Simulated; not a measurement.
MoSe2 (P-3m1, No. 164, 12 atoms in the cell; start mp-1027692; a measured phase of this formula has another space group) was calculated with PBEsol (PAW).

Numerical settings: plane-wave cutoff 520 eV, 12×12×1 k mesh (along the axes of the cell as run), Fermi–Dirac smearing 0.01 eV, no spin polarisation, scalar-relativistic PAW data made under PBE.

Cell (relaxed at this level):

```cif
data_Mo4Se8
_chemical_formula_sum 'Mo4 Se8'
_space_group_name_H-M_alt 'P-3m1'
_space_group_IT_number 164
_space_group_name_Hall '-P 3 2"'
_cell_length_a 3.26880
_cell_length_b 3.26880
_cell_length_c 35.26314
_cell_angle_alpha 90.000
_cell_angle_beta 90.000
_cell_angle_gamma 120.000
loop_
_atom_site_label
_atom_site_type_symbol
_atom_site_symmetry_multiplicity
_atom_site_Wyckoff_symbol
_atom_site_fract_x
_atom_site_fract_y
_atom_site_fract_z
_atom_site_occupancy
Mo1 Mo 2 d 0.33333 0.66667 0.09305 1
Mo2 Mo 2 d 0.66667 0.33333 0.27905 1
Se1 Se 2 d 0.66667 0.33333 0.04585 1
Se2 Se 2 d 0.33333 0.66667 0.32618 1
Se3 Se 2 d 0.33333 0.66667 0.23183 1
Se4 Se 2 d 0.66667 0.33333 0.14025 1
```

Task: What does this level give for the band gap, smallest direct gap on the k points sampled and direct gap at Γ?

Result: 
band gap: 1.00 eV
smallest direct gap on the k points sampled: 1.52 eV
direct gap at Γ: 2.69 eV

Note: the cell has widely spaced layers and the level no dispersion term, so their spacing and the moduli can rest on weak binding.

Spin–orbit coupling is not included.

The computed numbers hold no vibrational or temperature effects.

A start named mp-… is a Materials Project structure, which need not be a measured phase.
